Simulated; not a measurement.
## NbN: response to strain

The reference is NbN in the rock salt structure (space group Fm-3m, No. 225; a = 4.4221 Å; relaxed with 0.1 eV smearing). Axes: x, y, z lie along the cube axes.

Strains are applied to the cell and any free atomic positions relax; under biaxial strain the out-of-plane vector relaxes too.

All numbers come from PBE, PAW, 420 eV (scalar-relativistic without spin-orbit coupling).

Notes on the quantities. energy relative to the base: free energy F; pressure: mean of the normal stresses, compression positive.

```json
[
 {"case": "base", "energy relative to the base": "0 meV/atom", "volume per atom": "10.81 Å³", "pressure": "0.0 GPa", "space group": "Fm-3m (No. 225)"},
 {"case": "biaxial strain −4.38 %, plane normal [001], relaxed out of plane", "energy relative to the base": "___", "volume per atom": "10.12 Å³", "pressure": "27.4 GPa", "space group": "I4/mmm (No. 139)"},
 {"case": "biaxial strain +0.55 %, plane normal [001], relaxed out of plane", "energy relative to the base": "___", "volume per atom": "10.90 Å³", "pressure": "-2.5 GPa", "space group": "I4/mmm (No. 139)"},
 {"case": "isotropic strain −0.67 %", "energy relative to the base": "___", "volume per atom": "10.59 Å³", "pressure": "6.5 GPa", "space group": "Fm-3m (No. 225)"},
 {"case": "isotropic strain +1.58 %", "energy relative to the base": "___", "volume per atom": "11.33 Å³", "pressure": "-13.0 GPa", "space group": "Fm-3m (No. 225)"},
 {"case": "uniaxial strain ε_xx = +1.98 %", "energy relative to the base": "+7.8 meV/atom", "volume per atom": "11.02 Å³", "pressure": "-5.5 GPa", "space group": "I4/mmm (No. 139)"}
]
```

Question: Complete the table.

Answer: 
- biaxial strain −4.38 %, plane normal [001], relaxed out of plane, energy relative to the base: +110 meV/atom
- biaxial strain +0.55 %, plane normal [001], relaxed out of plane, energy relative to the base: +1.4 meV/atom
- isotropic strain −0.67 %, energy relative to the base: +4.3 meV/atom
- isotropic strain +1.58 %, energy relative to the base: +22 meV/atom

Whether these cells are dynamically stable was not tested. All final runs are without spin polarisation.
